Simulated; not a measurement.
By PBEsol, the system below comes out a metal.

## Open channels of Fe (Im-3m, bcc (W type), 1 atom a cell, 11.7 Å³ an atom, -15 GPa at this level) against energy

All values below come from PBEsol (plane waves, PAW).

Direction: normal of (001); mesh across the current 32×32; rigid bands, no spin-orbit coupling. The ferromagnetic order is imposed.

```json
[
 {"E − E_F (eV)": "-1.5", "G/A (10¹⁵ S/m²)": "1.7"},
 {"E − E_F (eV)": "-1.3", "G/A (10¹⁵ S/m²)": "2.3"},
 {"E − E_F (eV)": "-1.1", "G/A (10¹⁵ S/m²)": "2.4"},
 {"E − E_F (eV)": "-0.9", "G/A (10¹⁵ S/m²)": "2.5"},
 {"E − E_F (eV)": "-0.7", "G/A (10¹⁵ S/m²)": "2.4"},
 {"E − E_F (eV)": "-0.5", "G/A (10¹⁵ S/m²)": "?"},
 {"E − E_F (eV)": "-0.3", "G/A (10¹⁵ S/m²)": "1.7"},
 {"E − E_F (eV)": "-0.1", "G/A (10¹⁵ S/m²)": "1.4"},
 {"E − E_F (eV)": "0.1", "G/A (10¹⁵ S/m²)": "?"},
 {"E − E_F (eV)": "0.3", "G/A (10¹⁵ S/m²)": "?"},
 {"E − E_F (eV)": "0.5", "G/A (10¹⁵ S/m²)": "1.00"},
 {"E − E_F (eV)": "0.7", "G/A (10¹⁵ S/m²)": "?"},
 {"E − E_F (eV)": "0.9", "G/A (10¹⁵ S/m²)": "1.5"},
 {"E − E_F (eV)": "1.1", "G/A (10¹⁵ S/m²)": "1.7"},
 {"E − E_F (eV)": "1.3", "G/A (10¹⁵ S/m²)": "1.9"},
 {"E − E_F (eV)": "1.5", "G/A (10¹⁵ S/m²)": "1.8"}
]
```

Question: Some entries are withheld; supply them.

Answer: 
- -0.5, G/A (10¹⁵ S/m²): 2.1
- 0.1, G/A (10¹⁵ S/m²): 1.2
- 0.3, G/A (10¹⁵ S/m²): 0.94
- 0.7, G/A (10¹⁵ S/m²): 1.2
